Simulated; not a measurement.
Start from ZnCu$_{2}$SnS$_{4}$ (space group I-4, No. 82).

Space group I-4 (No. 82); a = b = 5.414 Å, c = 10.822 Å, α = β = γ = 90.00°

```tsv
atom	site	symmetry	x	y	z
Cu	2a	-4..	0.0000	0.0000	0.0000
Cu	2c	-4..	0.0000	0.5000	0.2500
Zn	2d	-4..	0.5000	0.0000	0.2500
Sn	2b	-4..	0.0000	0.0000	0.5000
S	8g	1	0.2578	0.2643	0.3709
```
(The calculation used a cell of 8 atoms; values per cell refer to that cell.)

Computed with DFT with r2SCAN, PAW potentials and a 500 eV plane-wave cutoff, scalar-relativistic without spin-orbit coupling.

Before the change:

| Item | Value |
|---|---|
| Lattice parameter a | 5.414 Å |
| Band gap | 0.47 eV |
| c/a ratio | 1.999 |

The change: Al takes the place of Cu on all its sites; the structure is relaxed again.

Tabulated Pauling electronegativity and covalent radius: Cu 1.90, 1.32 Å; Al 1.61, 1.21 Å.

Question: How does this affect the lattice parameter a?

Answer: The lattice parameter a goes up by 1.335 Å to 6.749 Å.

Question: What does the calculation give for the band gap after the change?

Answer: The band gap changes from 0.47 eV to zero.

Question: What does the calculation give for the c/a ratio after the change?

Answer: The c/a ratio drops by 0.8485 to 1.150.

Stability against distortions was not tested. As relaxed here, Al2ZnSnS4 is a hypothetical phase, not in the database extracts checked. All final runs are without spin polarisation. Al2ZnSnS4 changed shape or symmetry markedly on relaxing and may have left the parent's structure type. Gaps under 0.05 eV, about the width of the smearing, are given as zero. The zero or small gap of Al2ZnSnS4 can change with the level of theory.
